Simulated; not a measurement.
A15 Cr3Si was calculated with PBE-D3(BJ) (PAW).

Settings: plane-wave cutoff 520 eV, 12×12×12 k mesh, Fermi–Dirac smearing 0.05 eV, no spin polarisation, scalar-relativistic PAW data made under PBE.

Equation-of-state points:

| V (Å³/atom) | E − E_lowest (meV/atom) | P (GPa) |
|---|---|---|
| 10.481 | 36.63 | 18.53 |
| 10.704 | 15.68 | 11.69 |
| 10.927 | 3.77 | 5.53 |
| 11.150 | 0.00 | -0.02 |
| 11.373 | 3.56 | -5.01 |
| 11.596 | 13.72 | -9.51 |
| 11.819 | 29.82 | -13.56 |

**Question.** Estimate the bulk modulus from the pressures at 10.927 and 11.373 Å³/atom, and compare it with a fit to all energies.

**Answer.** B = −V dP/dV. Between V = 10.927 and 11.373 Å³/atom, dP/dV = (-5.01 − (5.53))/(11.373 − 10.927) = -23.6 GPa per Å³/atom; at the midpoint 11.150 Å³/atom this gives B ≈ 264 GPa. The third-order Birch–Murnaghan fit gives V0 = 11.149 Å³/atom, B0 = 263 GPa, B′ = 4.2, which lies within 1 % of that estimate.

Cost on a shared machine: roughly 2.7 core-minutes.
